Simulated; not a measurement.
The reference is ZnSiP$_{2}$ in the chalcopyrite structure (space group I-42d, No. 122; a = 5.306 Å, c = 10.380 Å). Axes: x, y, z lie along a, b, c of the conventional cell.

All numbers come from Kohn–Sham DFT with the LDA functional, run with PAW and 420 eV plane waves, no SOC.

The change: uniaxial strain ε_xx = +0.75 %, all other strain components held at zero, atoms relaxed at fixed cell.

**Question.** Predict the stress tensor and what it implies for the stiffness.

**Answer.** Stress of the strained cell less that of the base (GPa, compression positive):
```
  -1.13    0.00    0.00
   0.00   -0.50    0.00
   0.00    0.00   -0.53
```

Then −Δσ_ii/ε with ε = 0.0075 gives relaxed-ion elastic constants: C11 ≈ 151 GPa, C12 ≈ 67 GPa and C13 ≈ 70 GPa.

No phonon test of stability was made.
